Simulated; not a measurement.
```xyz
10
Lattice="4.0193 0.0000 0.0000 0.0000 4.0193 0.0000 0.0000 0.0000 7.8106" Properties=species:S:1:pos:R:3 pbc="T T T"
Ba     0.0000     0.0000     0.0000
O      2.0096     2.0096     0.0000
Ti     2.0096     2.0096     2.0120
O      2.0096     0.0000     2.0569
O      0.0000     2.0096     2.0569
Ca     0.0000     0.0000     3.9053
O      2.0096     2.0096     3.9053
Ti     2.0096     2.0096     5.7986
O      2.0096     0.0000     5.7537
O      0.0000     2.0096     5.7537
```

Calculation: PBE (plane waves to 420 eV, PAW). Scalar-relativistic, without spin–orbit coupling; the runs are not spin-polarised; PBE gaps are too small against experiment. Its k-point mesh 6×6×3, Fermi–Dirac width 0.01 eV.

Q: This cell holds two materials in layers. Name them, and give its gap.

A: A (001) superlattice of 1 unit cells of BaTiO3 and 1 of CaTiO3 (both in the cubic perovskite type), in-plane lattice that of BaTiO3; the cell holds Ba1O6Ti2Ca1 (BaTiO3 and CaTiO3 held in this type, which need not be the stable form; untilted and non-polar, as the cell's symmetry holds it, where a distortion can lie lower).
* **strain of bulk CaTiO3 held on this lattice, in plane and along the normal**: +3.53 %, then -1.83 %
* **PBE gap of the superlattice over the mesh and listed points off it**: 1.75 eV
